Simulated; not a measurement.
Consider the following.

```
PbTe
1.0
    0.00000     3.33923     3.33923
    3.28470     0.05453     3.28470
    3.28470     3.28470     0.05453
Te Pb
1 1
Direct
  0.00000   0.00000   0.00000
  0.50000   0.50000   0.50000
```

No spin polarisation.

Method: Kohn–Sham DFT with the PBE functional, run with PAW and 420 eV plane waves, no spin-orbit coupling, earlier PAW set. k-mesh 9×9×9 (Γ-centred); smearing 0.05 eV (Fermi–Dirac).

### Question
Estimate the stress (xx, yy, zz, yz, xz, xy; compression positive).

### Answer
(-0.01, 0.01, 0.01, -0.47, 0.00, 0.00) GPa.

### Question
Predict the band gap.

### Answer
0.68 eV.

Spin-orbit coupling, missing from the scalar runs, can matter with Pb and Te. The cells carry an imposed strain or load. Stability against distortions was not tested. The cell was made from PbTe in the rock salt structure (space group Fm-3m, No. 225) by this change: tensor shear ε_yz = +1.66 %.
